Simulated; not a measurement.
Ge3N4 (P6₃/m, No. 176; cell taken from a computed entry) was calculated with r²SCAN (PAW).

Run with plane-wave cutoff 600 eV, 6×6×12 k mesh (along the axes of the cell as run), scalar-relativistic PAW data made under PBE.

Cell (relaxed at this level):

Ge3N4 is taken in the hexagonal space group P6₃/m (No. 176), Pearson symbol hP14. Lattice parameters: a = 8.044 Å, b = 8.044 Å, c = 3.080 Å, α = 90.00°, β = 90.00°, γ = 120.00°. Ge on 6h sees 4 N at 1.832–1.844 Å (tetrahedral). N1 on 2c has 3 Ge at 1.832 Å (trigonal planar). N2 on 6h is surrounded by 3 Ge at 1.836–1.844 Å (trigonal planar). (Neighbours: up to the widest gap in distance over summed covalent radii, below 1.35, at either atom.)

### Question
What does this level give for the Voigt–Reuss–Hill bulk modulus, polycrystal shear modulus (Hill average), Young modulus and Poisson ratio?

### Answer

Voigt–Reuss–Hill bulk modulus: 199 GPa
polycrystal shear modulus (Hill average): 88.2 GPa
Young modulus: 231 GPa
Poisson ratio: 0.307

Note: the relaxation could not lower the start's symmetry, so the cell can be a saddle point above a distorted one.

Elastic constants are with the ions relaxed.

Static lattice: no zero-point or thermal effects.

The result took around 5 core-hours (rough).
